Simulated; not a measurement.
The reference is Li₂S in the anti-fluorite structure (space group Fm-3m, No. 225).

```
Li2S
1.0
    0.00000     2.82746     2.82746
    2.82746     0.00000     2.82746
    2.82746     2.82746     0.00000
Li S
2 1
Direct
  0.25000   0.25000   0.25000
  0.75000   0.75000   0.75000
  0.00000   0.00000   0.00000
```

Cartesian axes are those of the cell as printed.

Level of theory: PBEsol, no SOC.

Before the change:

| Property | Result |
|---|---|
| Band gap | 3.20 eV |
| Pressure | 0.00 GPa |

The change: tensor shear ε_xy = +0.57 % (engineering shear γ = 0.0114); the atoms relax in the strained cell.

Question: Predict the new band gap and pressure.

Answer: The band gap decreases by 0.02 eV, from 3.20 eV to 3.18 eV; the pressure (mean of the normal stresses, compression positive) is nearly the same (0.00 GPa against 0.01 GPa).

Whether these cells are dynamically stable was not tested.
